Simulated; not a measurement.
For Zn₄TeS₃ (model structure, P-4m2, No. 115, 8 atoms in the cell), PBEsol (plane waves, PAW) gives:

| Quantity | Value |
|---|---|
| lattice parameter a | 3.927 Å |
| c axis length | 10.996 Å |
| bulk modulus B0 | 69.7 GPa |
| cohesive energy | 3.08 eV/atom |
| band gap | 1.06 eV |

Problem. What does r²SCAN (PAW) give for the same quantities?

Solution. 
- lattice constant a: 3.956 Å (increases by 0.7 %)
- lattice parameter c: 11.056 Å (increases by 0.5 %)
- bulk modulus: 69.3 GPa (decreases by 0.6 %)
- cohesive energy: 2.96 eV/atom (falls by 0.12 eV/atom)
- band gap: 1.59 eV (grows by 0.53 eV)

Changes are worked out from the printed values.

Unless a cell is named, each level is at its own relaxed cell (PBEsol 21.20, r²SCAN 21.63 Å³/atom).

Levels without +SOC leave out spin–orbit coupling, which shifts energies and cells of such heavy elements.

Spin–orbit coupling is included only where a level's name says +SOC; with heavier elements it mostly lowers gaps and can invert bands. Density-functional gaps are differences of (generalised) Kohn–Sham levels.

Caveats: the bulk modulus is −V dP/dV from two relaxed cells at ±2 % in volume (PBEsol, r²SCAN). The program's density-functional and Hartree–Fock values are scalar-relativistic unless marked +SOC, with PAW data made under PBE.

A model structure was made by putting elements into a prototype or built by hand; it is no filed structure, need not be a known phase, and can be a saddle point held by its symmetry.
